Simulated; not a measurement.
Consider SnS2 in the CdI2 type structure (space group P-3m1, No. 164; a = 3.669 Å, c = 5.806 Å; layered, stacked along the Cartesian z axis). Axes: x lies along a and z along c of the hexagonal cell.

One thing is altered: biaxial strain +1.78 %, plane normal [001], relaxed out of plane (Cartesian); in-plane vectors clamped, the third vector and the atoms free.

Levels (PAW): PBE-D3(BJ) (420 eV, no SOC); r2SCAN (500 eV, spin-orbit coupling left out); HSE06 (420 eV, without spin-orbit coupling); PBE+SOC (420 eV, noncollinear with spin-orbit coupling).

One geometry, relaxed with PBE-D3(BJ), under each level:

The valence-band top lists the three highest levels at Γ (Kramers pairs under SOC), from the VBM.

```csv
level,band gap,lowest conduction level above the VBM at special points,valence-band top at Γ
PBE-D3(BJ),1.05 eV,L 1.23 eV; Γ 1.24 eV; M 1.38 eV; K 1.59 eV,"0.00, -0.82, -0.82 eV"
r2SCAN,?,?,–
HSE06,1.90 eV,L 2.06 eV; Γ 2.14 eV; M 2.20 eV,–
PBE+SOC,1.05 eV,L 1.23 eV; Γ 1.24 eV; M 1.38 eV; K 1.59 eV,"0.00, -0.80, -0.84 eV"
```

Give the withheld r2SCAN results.


- r2SCAN, band gap: 1.34 eV
- r2SCAN, lowest conduction level above the VBM at special points: L 1.51 eV; Γ 1.64 eV; M 1.64 eV; K 1.87 eV

Single points use the geometry relaxed with PBE-D3(BJ). HSE06 gaps are upper bounds (no full band path). Differences between runs with and without spin-orbit coupling are approximate. Stability against distortions was not tested.
